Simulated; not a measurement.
Dissolving oxides in tetragonal HfO2

Cells of 16 cation and 32 anion sites of tetragonal HfO2, started on the undoped lattice; atoms and cell relaxed at PBE, the atoms first with the CHGNet potential, static lattice at 0 K. Guests replace Hf. These are ordered model cells; other placings weren't searched. A relaxation keeps the symmetry of its start, so cells that end above P1 had no distortion open that lowers it, and may be saddles; none was kicked. Hf that leaves is counted as monoclinic HfO2.

Plane-wave PAW runs of the program, PBE at 420 eV, without spin–orbit coupling or a Hubbard term. No spin polarisation.

```json
[
 {"cell": "unchanged", "atoms gained or lost": "–", "volume at the end (Å³)": "547.1", "total energy (eV)": "-269784.318", "energy per guest cation (eV)": "–"},
 {"cell": "with one Ce", "atoms gained or lost": "+1 Ce, −1 Hf", "volume at the end (Å³)": "553.7", "total energy (eV)": "-260638.130", "energy per guest cation (eV)": "+0.33"},
 {"cell": "with one Sn", "atoms gained or lost": "−1 Hf, +1 Sn", "volume at the end (Å³)": "548.4", "total energy (eV)": "-260081.322", "energy per guest cation (eV)": "+0.30"},
 {"cell": "with one Ti", "atoms gained or lost": "−1 Hf, +1 Ti", "volume at the end (Å³)": "543.0", "total energy (eV)": "-256561.120", "energy per guest cation (eV)": "?"}
]
```

References, each relaxed at the same level, as energy of the whole oxide per cation: Ce from ceria, -7715.826 eV; Hf from monoclinic HfO2, -16861.680 eV; Sn from rutile SnO2, -7158.985 eV; Ti from rutile TiO2, -3638.653 eV.

### Question
Work out the missing value, for «with one Ti», and say where it stands among the rows.

### Answer
[-256561.120 − (-269784.318) + 1 × (-16861.680) − 1 × (-3638.653)] / 1 = +0.17 eV, number 1 of 3 from the lowest. A positive value means that the change costs energy against the references at 0 K, at PBE.
